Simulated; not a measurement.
Terminations of the (101) face of anatase TiO2 against the chemical potential of O. Δμ(O) runs from -4.57 eV (Ti-rich) to 0 (O-rich), a span set by the bulk's formation energy; reservoirs: ½ O2(g), hcp Ti. Values are surface energies in J/m², without vibrational terms. Labels give the top and bottom planes; other terminations than these are not in the comparison.

Calculation: PBE (plane waves to 420 eV, PAW), with no starting moments. The slab with excess Ti is reduced and comes out metallic; a magnetic state with Ti³⁺ moments wasn't tried and could lower its energy, so the order at the Ti-rich end, where the two are close, isn't settled.

```
Δμ(O) (eV)  O / O (stoichiometric)  O + Ti / O + Ti (excess 1 Ti)
----------  ----------------------  -----------------------------
-4.57                         0.45                           0.56
-3.66                         0.45                           1.30
-2.74                         0.45                           2.04
-1.83                         0.45                           2.78
-0.91                         0.45                           3.53
0.00                          0.45                           4.27
```
